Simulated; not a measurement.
Response to strain in LiCl

Base system: LiCl in the rock salt structure (space group Fm-3m, No. 225).

```xyz
2
Lattice="0.0000 2.5752 2.5752 2.5752 0.0000 2.5752 2.5752 2.5752 0.0000" Properties=species:S:1:pos:R:3 pbc="T T T"
Li     0.0000     0.0000     0.0000
Cl     2.5752     2.5752     2.5752
```

Cartesian axes are those of the cell as printed.

Strains are applied to the cell and any free atomic positions relax.

The values are results of PBE/PAW, no spin-orbit coupling, not measurements.

Notes on the quantities. energy relative to the base: free energy F; pressure: mean of the normal stresses, compression positive.

| case | energy relative to the base | band gap | pressure |
|---|---|---|---|
| base | 0 meV/atom | 6.26 eV | 0.00 GPa |
| tensor shear ε_xy = +0.86 % | ___ | ___ | 0.01 GPa |
| tensor shear ε_xy = +2.00 % | +2.1 meV/atom | 6.13 eV | 0.02 GPa |
| tensor shear ε_xy = +1.14 % | +0.7 meV/atom | 6.19 eV | 0.01 GPa |
| tensor shear ε_xy = +1.71 % | +1.6 meV/atom | 6.15 eV | 0.02 GPa |
| tensor shear ε_xy = +1.43 % | +1.1 meV/atom | 6.17 eV | 0.01 GPa |
| tensor shear ε_xy = +0.57 % | +0.2 meV/atom | 6.22 eV | 0.00 GPa |
| tensor shear ε_xy = +0.29 % | 0.0 meV/atom | 6.24 eV | 0.00 GPa |

**Question.** Some entries are withheld; estimate them.

**Answer.** 
- tensor shear ε_xy = +0.86 %, energy relative to the base: +0.4 meV/atom
- tensor shear ε_xy = +0.86 %, band gap: 6.21 eV

Whether these cells are dynamically stable was not tested.
